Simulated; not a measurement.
Start from V in the bcc (W type) structure (space group Im-3m, No. 229; a = 2.997 Å). Axes: x, y, z lie along the cube axes.

Calculations: PBE/PAW, no spin-orbit coupling, earlier PAW set.

Base values:

```
Property                         Value
-----------------------------  -------
Shortest interatomic distance  2.596 Å
Band gap                          zero
```

Now apply this change: a free-standing slab of 2 layers (2 atoms, 1 a layer) is cut normal to [110], with 15 Å of vacuum and the in-plane cell held at bulk.

Q: Predict the new shortest interatomic distance.

A: The shortest interatomic distance falls by 0.198 Å to 2.398 Å.

Q: How does this affect the excess energy per area of both faces?

A: The excess energy per area of both faces (slab less bulk energy over the cell's area: twice a surface energy) amounts to 4.90 J/m² (uncertain by up to 0.05 J/m²).

Q: How does this affect the band gap?

A: The band gap remains zero.

The excess energy carries the mismatch between the slab's and the bulk's meshes. No phonon test of stability was made. Seeded moments were not kept for the base. All final runs are without spin polarisation.
